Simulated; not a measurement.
The starting structures come from a database of crystals and need not be the phases stable at ambient conditions.

Consider the following.

```yaml
crystal:
  lattice:
    - [4.61119, 0.00000, 0.00000]
    - [2.30559, 3.99341, 0.00000]
    - [2.30560, 1.33114, 7.50661]
  atoms:
    - { symbol: Mg, position: [0.50082, 0.50082, 0.49754] }
    - { symbol: Cd, position: [0.99949, 0.99949, 0.00152] }
    - { symbol: Te, position: [0.87338, 0.87338, 0.37985] }
    - { symbol: Te, position: [0.37629, 0.37629, 0.87113] }
```

Space group of this cell: R3m. The cell is taken as given; by PBEsol its mean pressure is -0.9 GPa.

These are PBEsol (plane waves, PAW) values and carry that method's errors.

The current runs along the normal of the first two printed vectors; no spin-orbit coupling. Scaled by the factor s: all lengths (ions clamped). Meshes 8×8×8 and 12×12 across the current in all rows.

| s | mean pressure (GPa) | slowest mid-gap decay constant κ (1/Å) |
|---|---|---|
| 0.98 | 1.5 | 0.105 |
| 1.00 | -0.9 | 0.095 |
| 1.02 | -2.7 | ? |

Task: Take the slope of the slowest mid-gap decay constant κ against ln s from the two given rows, extrapolate to s = 1.02, and say what the run there gives.

Result: Slope = (0.105 − 0.095) / ln 0.98 = -0.495 1/Å. The line gives 0.095 + (-0.495) × ln 1.02 = 0.085 1/Å. The run gives 0.084 1/Å, which agrees with the line within the rounding of the tabulated values.
